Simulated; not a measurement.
## Alloy series in GaAs

The reference is GaAs in the zinc blende structure (space group F-43m, No. 216; a = 5.6590 Å).

The other end (x = 1) is AlAs in the zinc blende structure (space group F-43m, No. 216): 22.84 Å³/atom, gap 1.34 eV.

Al replaces a fraction x of Ga; each row is one arrangement (x, atoms in the cell, starting space group or random), fully relaxed.

All numbers come from Kohn–Sham DFT with the PBEsol functional, run with PAW and 420 eV plane waves, no SOC.

| Al fraction x | volume per atom (Å³/atom) |
|---|---|
| 0 | 22.654 |
| 0.25 (Cm, 8 atoms) | 22.710 |
| 0.25 (P-43m, 8 atoms) | 22.710 |
| 0.333 (P3m1, 6 atoms) | 22.725 |
| 0.5 (Cm, 8 atoms) | ? |
| 0.75 (P-4m2, 8 atoms) | 22.801 |
| 1 | 22.841 |

Task: Fit V(x) = (1 − x) V(0) + x V(1) − b x(1 − x) with the ends held (b = 0 is Vegard's rule) to the rows shown and predict the withheld row.

Result: Least squares on the printed values gives b = -0.04 Å³/atom, against 22.748 Å³/atom from the straight line alone (largest residual 0.001 Å³/atom); this predicts 22.758 Å³/atom, and the run gives 22.759 Å³/atom, in agreement. The departure from the straight line is so small that differences in k-mesh and leftover stress between the cells can be of similar size, so the sign and size of b are not settled; what the rows show is that Vegard's rule holds closely.

These are small ordered cells, not random alloys; the two orderings at x = 0.25 have the same volume to the digits shown. Whether these cells are dynamically stable was not tested.
